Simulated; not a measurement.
Input and output of a self-consistent single point for NiSb (P3m1, 4 atoms in the cell) (unnamed code).

Level of theory: PBE (plane waves, PAW; the unnamed code).

```xyz
4
Lattice="1.9591 -3.3933 0.0000 1.9591 3.3933 0.0000 0.0000 0.0000 5.1146" Properties=species:S:1:pos:R:3 pbc="T T T"
Ni     0.0000     0.0000     2.6073
Ni     0.0000     0.0000     0.0000
Sb     1.9591     1.1311     1.2787
Sb     1.9591    -1.1311     3.8360
```

Reference input (self-consistent single point, DFT, PBE, plane waves, default PAW files): basis.ecutwfc = 30.9 Ry; kpoints.mp_grid.grid = 8 8 6; hamiltonian.xc = pbe; hamiltonian.pseudopotentials = {kind: paw} (the program's default PAW files); scf.occupations.method = gaussian; scf.occupations.width = 0.0073 Ry. This run's input differs from it in these lines:

Unnamed-code input:
```diff
@@ -12,3 +12,3 @@
 basis:
-  ecutwfc: 30.9 Ry
+  ecutwfc: 10.7 Ry
 kpoints:
```

Output, abridged:

```
SCF iter   1: F=—  HF=-24353.910774 eV  |F-HF|=—  |Δ(HF+E_count)|=         —  Δρ=9.16e-1  dr2=3.17e2  ethr=1.77e-3  ⟨swp⟩=5.8  Hψ=7252  notcnv=0  defer=2
all-band conjugate gradients solve this SCF's bands
preconditioner: auto → LDOS
SCF iter   2: F=—  HF=-24325.887858 eV  |F-HF|=—  |Δ(HF+E_count)|=    2.80e1  Δρ=6.98e-1  dr2=1.58e2  ethr=1.77e-3  ⟨swp⟩=4.9  Hψ=7846  notcnv=0  defer=98
   [... lines left out ...]
SCF iter   8: F=—  HF=-24247.299089 eV  |F-HF|=—  |Δ(HF+E_count)|=   2.56e-5  Δρ=3.49e-4  dr2=5.34e-5  ethr=3.49e-7  ⟨swp⟩=2.0  Hψ=2530  notcnv=0  defer=113
SCF iter   9: F=—  HF=-24247.295796 eV  |F-HF|=—  |Δ(HF+E_count)|=   3.29e-3  Δρ=9.81e-5  dr2=4.92e-6  ethr=8.09e-8  ⟨swp⟩=2.0  Hψ=2801  notcnv=0  defer=113
SCF iter  10: F=—  HF=-24247.295795 eV  |F-HF|=—  |Δ(HF+E_count)|=   3.92e-7  Δρ=2.57e-5  dr2=3.09e-7  ethr=7.46e-9  ⟨swp⟩=2.0  Hψ=2427  notcnv=0  defer=113
SCF iter  11: F=-24247.295795 eV  HF=-24247.295795 eV  |F-HF|=1.22e-8  |Δ(HF+E_count)|=   1.11e-7  Δρ=4.80e-6  dr2=1.74e-8  ethr=1.52e-10  ⟨swp⟩=9.2  Hψ=7162  notcnv=0
SCF 1 converged in 11 iterations: F = -24247.295795 eV  dr2 = 1.74e-8
Free energy (F): -24247.295795 eV
Internal energy: -24247.288441 eV  (E = F + TS)
E sigma→0 (E₀):  -24247.292118 eV
Entropy (-TS):   -0.007355 eV (-1.839 meV/atom)
Fermi energy:    14.833215 eV
--- Forces (eV/Å), atoms counted from 1 ---
  atom   1  Ni    -0.00000000     0.00000000    -5.95010592
  atom   2  Ni     0.00000000     0.00000000     5.15670478
  atom   3  Sb     0.00000000     0.00000000     0.62893672
  atom   4  Sb     0.00000000    -0.00000000     0.16143330
--- Stress (GPa, compression-positive) ---
       81.145839      -0.000000      -0.000000
        0.000000      81.145839       0.000000
       -0.000000       0.000000     -68.007713
  P = ⅓ Tr σ = 31.4280 GPa (314.280 kbar)
  The stress holds the Pulay correction. Without it, at fixed plane waves, as pw.x and ABINIT print it: P = -3380.2310 GPa
```

The run converged in 11 iterations. Against the reference run the free energy goes up by 101 eV/atom, the pressure goes from 4.82 to 31.43 GPa and the largest force goes from 0.485 to 5.950 eV/Å.

The starting cell has typed, rounded lattice constants, without a prior relaxation at this level. Its lattice was rescaled by up to half a per cent. One atom was moved a little off its site on purpose. Spin-orbit coupling is off. Spin polarisation is off. The forces above 1 eV/Å come from the low cutoff, not from the geometry: at 30.9 Ry the largest is 0.485 eV/Å. The unnamed code's pressure includes its estimate of the finite-basis (Pulay) stress. Without the estimate this run gives -3380.23 GPa. The cutoff lies below the one recommended for these files.
